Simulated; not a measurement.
The reference is a 16-atom supercell of ZnS in the zinc blende structure (space group F-43m, No. 216; a = 5.390 Å) at its relaxed geometry.

The values are results of an electronic-structure code, r2SCAN, PAW, cutoff 500 eV, spin-orbit coupling left out, earlier PAW set, not measurements.

Before the change:

```
Item       Result
--------  -------
Pressure  0.0 GPa
```

Modification: a neutral H interstitial (started at the tetrahedral site between four S atoms, 2.33 Å from each), atoms relaxed at fixed cell, starting from a slightly rattled geometry.

### Question
Estimate the effect on the largest displacement of a host atom from its site in the perfect cell.

### Answer
The largest displacement of a host atom from its site in the perfect cell is 0.02 Å.

### Question
What does the calculation give for the pressure after the change?

### Answer
The pressure goes from zero to 0.8 GPa.

The cell is small, so the values are those of an ordered compound at a high defect concentration; dilute-limit values will differ. The defect cell is spin-polarised and ends with 1.0 μB.
